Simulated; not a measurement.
## Surface energy of the NbAs(001) slab, the mean of its two faces: levels of theory

Subject: the surface energy of the NbAs(001) slab, the mean of its two faces. Reaction: 4 NbAs (I4₁md) → cell A.

A: a slab of NbAs (I4₁md) cut along (001), 8 atoms, square cell of 3.47 Å (12.1 Å²), symmetry Pmm2, 9.7 Å thick under 16 Å of vacuum, in-plane vectors held at the crystal's; planes from bottom to top: (As | Nb) × 4, its two faces unlike (dipole correction applied); all atoms within 0.5 Å of the crystal's sites, so no reconstruction; the host is a cell from a database of computed structures that this text hasn't matched to a measured one; spin state with PBE: net moment 1.4 μB a cell.

Method: PAW, neutral cells at 0 K with nuclei at rest, on structures from PBE. The program runs with its default PAW set. Other levels take these structures. The lattices are those relaxed with PBE, so at other levels the solids can be strained, which adds to the spread. A dispersion term (D3(BJ), or D4 for r2SCAN) was computed beside these levels and is taken off wherever the name lacks it. Spin states are those reached from the starting moments, not proven ground states. The state moves with the level: A has a net moment of 1.6 μB with r2SCAN+D4 and 1.4 μB with PBE.

```json
[
 {"Functional": "PBE", "value (J/m²)": "1.91"},
 {"Functional": "PBE+D3(BJ)", "value (J/m²)": "___"},
 {"Functional": "PBEsol", "value (J/m²)": "2.18"},
 {"Functional": "RPBE", "value (J/m²)": "1.73"},
 {"Functional": "r2SCAN+D4", "value (J/m²)": "___"}
]
```

### Question
Some entries are withheld; supply them.

### Answer

- PBE+D3(BJ), value (J/m²): 2.57
- r2SCAN+D4, value (J/m²): 2.14

The levels span 0.84 J/m², from RPBE (1.73) to PBE+D3(BJ) (2.57).

Rough cost of one single point on cell A, against PBEsol's on the same shared machine and with each level's own mesh and cutoff: r2SCAN about 3 times.
